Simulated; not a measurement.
H_N in metastable zinc-blende AlN

Computed with PBE, PAW (plane waves to 420 eV). A 2×2×2 supercell of 64 sites was used; the energies come from a 2×2×2 shifted sampling of its zone. Site at the start: the N site. Energies of charged states are corrected for periodic images (point charge plus alignment at distant sites). Dielectric constants: PBE linear response of the host. Host gap at this level: 3.31 eV. Finite-size and sampling errors can reach tenths of an eV here. PBE underestimates the host's gap, which shifts levels and can delocalise carriers. Spin–orbit coupling is left out. Each state is the lowest found from its start.

Formation energies E_f are given with the Fermi level at the valence-band maximum. Chemical conditions: Al-rich (Δμ(N) = -2.69 eV, Δμ(H) = -0.003 eV, bounded by AlH3 (R-3c); only phases computed here count, gases as isolated molecules at 0 K); N-rich (Δμ(N) = 0.00 eV, Δμ(H) = -0.34 eV, bounded by NH3 molecule; only phases computed here count, gases as isolated molecules at 0 K). Reference phases: H: H2 molecule in a box, N: N2 molecule in a box.

In at least one state atoms left their starting sites on relaxation (a large move, or an atom on the emptied site), so the name describes the start.

```tsv
charge	moment (μB)	largest move off a lattice site (Å)	image correction with alignment (eV)	E_f, Al-rich (eV)	E_f, N-rich (eV)
+2	not spin-polarised	0.22	0.74	-1.97	1.05
+1	1.0	0.65	0.15	0.56	3.59
0	not spin-polarised	1.85	0.00	2.57	5.60
−1*	1.0	1.87	–	–	–
```

* At this level the carrier isn't localised at the defect: at charge −1 electrons occupy the conduction band. Such a state is shallow or no state of the defect, and this cell gives it no level.

Transition levels above the valence-band maximum: ε(+2/+1) = 2.54 eV; ε(+1/0) = 2.01 eV. On the lower envelope of the bound states, inside the gap: (+2/0) at 2.27 eV; the others aren't thermodynamic.

Flagged in the runs: a strain field that reaches the edge of the cell.
